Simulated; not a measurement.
Start from MgO in the rock salt structure (space group Fm-3m, No. 225; a = 4.254 Å). Axes: x, y, z lie along the cube axes.

(Cell as relaxed with PBE.)

Levels (PAW, earlier PAW set): PBE (420 eV, no spin-orbit coupling); r2SCAN (500 eV, without spin-orbit coupling).

Each level relaxes its own structure.

| base | PBE | r2SCAN |
|---|---|---|
| volume per atom | 9.63 Å³ | 9.31 Å³ |
| lattice parameter a | 4.254 Å | 4.208 Å |
| band gap | 4.46 eV | 5.68 eV |

The change: the cell is compressed by 0.16 % along y with no lateral relaxation; the atoms relax in the strained cell.

```csv
quantity,PBE,r2SCAN
band gap,4.47 eV,5.69 eV
electron mass (principal values),0.34 mₑ (at Γ),0.37 mₑ (at Γ)
energy relative to the base (free energy F),0.0 meV/atom,0.0 meV/atom
"stress (xx, yy, zz, yz, xz, xy; compression positive)","(0.15, 0.43, 0.15, 0.00, 0.00, 0.00) GPa","(0.16, 0.51, 0.16, 0.00, 0.00, 0.00) GPa"
```

PBE's band gap lies 1.22 eV below r2SCAN's; the two agree on the energy relative to the base. Neither level is exact; r2SCAN is the comparison here, not a measurement.

Masses are band curvatures over ±0.01 Å⁻¹ around the edge. Stability against distortions was not tested.
